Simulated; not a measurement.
A junction of GaP and AlAs (wurtzite type) with the (10-10) plane, the lattice of AlAs, plain interfaces has a valence offset of -0.22 eV and a conduction offset of +0.48 eV (AlAs less GaP; cell of 4/4 layers).

Plane-wave PAW runs of the program at 420 eV without spin–orbit coupling: superlattices relaxed at PBE give the line-up of the potential, and HSE06 the edges of the strained bulks, on coarser meshes and at the points of PBE's edges. Conduction edges are the lowest valleys, and lattices are PBE's, which mostly lie over measured ones. Materials are held in the type named, stable or not, and perovskites are cubic and untilted by symmetry.

The pair is picked from cases where an offset moves by 0.05 eV or more; larger jumps than 0.2 eV per 1 % of strain, or 0.6 eV, are left out as doubtful line-ups.

Question: How do they change on going to the lattice of GaP, all else kept?

Answer: The valence offset moves by +0.35 eV to +0.13 eV, and the conduction offset moves by -0.57 eV to -0.09 eV.
